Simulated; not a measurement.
The reference is GaP in the zinc blende structure (space group F-43m, No. 216; a = 5.5064 Å). Axes: x, y, z lie along the cube axes.

Computed with an electronic-structure code, PBE, PAW, cutoff 420 eV, no spin-orbit coupling, earlier PAW set.

For the base:

The smallest direct gap is 1.58 eV, the valence-band top at Γ is 0.00, 0.00, 0.00 eV and the band gap comes out as 1.58 eV.

The change: strain tensor (xx, yy, zz, yz, xz, xy) = (−1.67, +0.45, −1.42, +0.56, +0.17, +0.50) %; the atoms relax in the strained cell.

Q: What does the calculation give for the smallest direct gap, valence-band top at Γ, band gap and energy relative to the base after the change?

A: The smallest direct gap rises by 0.15 eV, from 1.58 eV to 1.73 eV; the valence-band top at Γ (three highest levels, from the VBM) changes from 0.00, 0.00, 0.00 eV to 0.00, -0.01, -0.16 eV; the band gap drops by 0.12 eV, from 1.58 eV to 1.46 eV; the energy increases by 6.0 meV/atom.

Whether these cells are dynamically stable was not tested. The real GaP has an indirect gap at ambient pressure; PBE orders its close-lying valleys differently.
